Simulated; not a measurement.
Consider PbTiO3 (space group P4mm, No. 99; a = 3.8419 Å, c = 4.4871 Å). Axes: x, y, z lie along a, b, c of the conventional cell.

Calculations: plane-wave PAW DFT at the r2SCAN level (unnamed code 500 eV), spin-orbit coupling left out.

Before the change:

The band gap is 2.15 eV. The width of the top valence band comes out as 1.61 eV and the gap character comes out as indirect, X → Z.

One thing is altered: uniaxial stress, 8 GPa compression along z; all other stress components relax to zero.

Question: What does the calculation give for the band gap after the change?

Answer: The band gap decreases by 0.28 eV to 1.87 eV.

Question: Estimate the effect on the width of the top valence band.

Answer: The width of the top valence band drops by 0.12 eV (1.61 eV → 1.49 eV).

Question: Predict the new energy relative to the base.

Answer: The energy goes up by 26 meV/atom.

Question: Predict the new hole mass.

Answer: The hole mass amounts to 0.24 mₑ along k, 1.5 mₑ across (at Z).

Question: Estimate the effect on the gap character.

Answer: The gap character becomes indirect, Z → Γ (base: indirect, X → Z).

Spin-orbit coupling, missing from the scalar runs, can matter with Pb. Load acts through the strain it causes; cell and atoms are relaxed under it. Effective masses come from finite differences of ±0.01 Å⁻¹. Along k means along the line from Γ to the band edge. Beyond what the load breaks, stability against distortions was not tested. All final runs are without spin polarisation.
